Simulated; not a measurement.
Start from TlBr in the CsCl type structure (space group Pm-3m, No. 221; a = 4.0532 Å). Axes: x, y, z lie along the cube axes.

The values are results of PBE, PAW, 420 eV (scalar-relativistic without spin-orbit coupling), not measurements.

Strains are applied to the cell and any free atomic positions relax; under biaxial strain the out-of-plane vector relaxes too.

One change was made to it. Results:

```json
[
 {"quantity": "smallest direct gap", "base": "1.99 eV", "after": "1.97 eV"},
 {"quantity": "pressure (mean of the normal stresses, compression positive)", "base": "-0.01 GPa", "after": "0.13 GPa"}
]
```

Task: What was done to the base?
A) biaxial strain −2.50 %, plane normal [001], relaxed out of plane
B) biaxial strain +2.50 %, plane normal [001], relaxed out of plane
C) biaxial strain +2.00 %, plane normal [001], relaxed out of plane
D) biaxial strain −0.50 %, plane normal [001], relaxed out of plane

Result: D, biaxial strain −0.50 %, plane normal [001], relaxed out of plane. For comparison, the pressure in the other runs: biaxial strain +2.00 %, plane normal [001], relaxed out of plane gives -0.51 GPa; biaxial strain −2.50 %, plane normal [001], relaxed out of plane gives 0.69 GPa; biaxial strain +2.50 %, plane normal [001], relaxed out of plane gives -0.63 GPa.

Spin-orbit coupling, missing from the scalar runs, can matter with Tl. No phonon test of stability was made.
